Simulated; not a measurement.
# Hypothetical zinc blende PbTe under a change: isotropic strain −1.26 %

Take PbTe in the zinc blende structure (space group F-43m, No. 216; a = 7.284 Å; a hypothetical phase, not in the database extracts checked) as the base.

Modification: an isotropic linear strain of −1.26 %, atoms relaxed at fixed cell.

The values are results of r2SCAN (PAW, no SOC), not measurements. k-mesh 8×8×8 (Γ-centred); smearing 0.05 eV (Fermi–Dirac).

| quantity | base | changed | shift |
|---|---|---|---|
| volume per atom | 48.32 Å³ | 46.51 Å³ | -1.803 Å³ |
| shortest interatomic distance | 3.154 Å | 3.114 Å | -0.040 Å |
| energy relative to the base (free energy F) | 0 meV/atom | +6.0 meV/atom | +6.0 meV/atom |
| pressure | 0.00 GPa | 1.11 GPa | +1.105 GPa |
| band gap | 0.75 eV | 0.65 eV | -0.10 eV |
| gap character | indirect, W → X | indirect, W → X | – |
| smallest direct gap | 1.37 eV | 1.34 eV | -0.035 eV |
| mean gap deformation potential ΔEg/Δln V | – | +2.5 eV | – |
| width of the top valence band | 1.96 eV | 2.07 eV | +0.102 eV |
| electron mass | 2.0 mₑ along k, 0.34 mₑ across (at X) | 1.8 mₑ along k, 0.33 mₑ across (at X) | – |
| valley order (the lowest conduction-band minima along the path's lines, not necessarily minima in all directions; energy above the VBM, named in the base's zone) | X along ⟨100⟩ 0.75 eV; a point along ⟨110⟩, about 0.2 Å⁻¹ from Γ 1.68 eV | X along ⟨100⟩ 0.65 eV; a point along ⟨110⟩, about 0.2 Å⁻¹ from Γ 1.63 eV | – |

Final structure:

```yaml
crystal:
  lattice:
    - [0.00000, 3.59631, 3.59631]
    - [3.59631, 0.00000, 3.59631]
    - [3.59631, 3.59631, 0.00000]
  atoms:
    - { symbol: Te, position: [0.75000, 0.75000, 0.75000] }
    - { symbol: Pb, position: [0.00000, 0.00000, 0.00000] }
```

Spin-orbit coupling, missing from the scalar runs, can matter with Pb and Te. Masses are band curvatures over ±0.01 Å⁻¹ around the edge. Along k means along the line from Γ to the band edge. Stability against distortions was not tested.
